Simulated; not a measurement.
# A computed series for HgSe: response to strain

The parent structure is HgSe in the zinc blende structure (space group F-43m, No. 216; a = 6.183 Å). Axes: x, y, z lie along the cube axes.

Strains are applied to the cell and any free atomic positions relax; under biaxial strain the out-of-plane vector relaxes too; under stress the whole cell relaxes.

Computed with Kohn–Sham DFT with the r2SCAN functional, run with PAW and 500 eV plane waves, scalar-relativistic without spin-orbit coupling.

Notes on the quantities. energy relative to the base: free energy F; pressure: mean of the normal stresses, compression positive.

```tsv
case	energy relative to the base	pressure	volume per atom	space group
base	0 meV/atom	0.0 GPa	29.55 Å³	F-43m (No. 216)
biaxial strain −3.14 %, plane normal [001], relaxed out of plane	+6.9 meV/atom	0.8 GPa	29.02 Å³	I-4m2 (No. 119)
biaxial strain −2.80 %, plane normal [001], relaxed out of plane	+5.4 meV/atom	0.7 GPa	29.09 Å³	I-4m2 (No. 119)
biaxial strain −2.08 %, plane normal [001], relaxed out of plane	+2.9 meV/atom	0.5 GPa	29.22 Å³	I-4m2 (No. 119)
biaxial strain +0.48 %, plane normal [001], relaxed out of plane	+0.1 meV/atom	-0.1 GPa	29.62 Å³	I-4m2 (No. 119)
biaxial strain −0.24 %, plane normal [111], relaxed out of plane	+0.1 meV/atom	0.1 GPa	29.47 Å³	R3m (No. 160)
uniaxial strain ε_xx = −1.20 %	+0.8 meV/atom	0.6 GPa	29.20 Å³	I-4m2 (No. 119)
uniaxial strain ε_yy = −0.91 %	+0.5 meV/atom	0.5 GPa	29.28 Å³	I-4m2 (No. 119)
uniaxial strain ε_zz = +3.72 %	+7.4 meV/atom	-1.7 GPa	30.65 Å³	I-4m2 (No. 119)
uniaxial stress, 8 GPa compression along x	+0.304 eV/atom	–	22.64 Å³	I-4m2 (No. 119)
```

The mesh was chosen for an insulator and is coarse for the gapless case. Stability under load was not tested beyond the relaxation. All final runs are without spin polarisation. Under uniaxial stress, 8 GPa compression along x the cell changed shape so far that it is another structure.
